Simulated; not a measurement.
Consider InAs in the zinc blende structure (space group F-43m, No. 216; a = 6.087 Å).

The change: every In is replaced by B; the structure is relaxed again.

Levels (PAW): PBEsol (420 eV, without spin-orbit coupling); HSE06+SOC (420 eV, noncollinear with spin-orbit coupling).

The geometry is relaxed with PBEsol.

| Property | Result |
|---|---|
| PBEsol valence-band top at Γ | 0.00, 0.00, 0.00 eV |
| PBEsol lowest conduction level above the VBM at special points | X 1.31 eV; U 1.95 eV; K 1.95 eV; Γ 3.25 eV |

Task: Predict the valence-band top at Γ and lowest conduction level above the VBM at special points from HSE06+SOC.

Result: The valence-band top at Γ (three highest Kramers pairs, from the VBM) becomes 0.00, 0.00, -0.23 eV (PBEsol: 0.00, 0.00, 0.00 eV); the lowest conduction level above the VBM at special points goes from X 1.31 eV; U 1.95 eV; K 1.95 eV; Γ 3.25 eV to X 1.98 eV; U 2.67 eV; K 2.67 eV; Γ 3.90 eV. The threefold valence maximum splits by Δso ≈ 0.23 eV.

Single points use the geometry relaxed with PBEsol. HSE06 gaps are upper bounds (no full band path). The spin-orbit shifts are approximate. The levels and masses belong to the bands next to the band gap. No phonon test of stability was made. The runs without spin-orbit coupling are not spin-polarised.
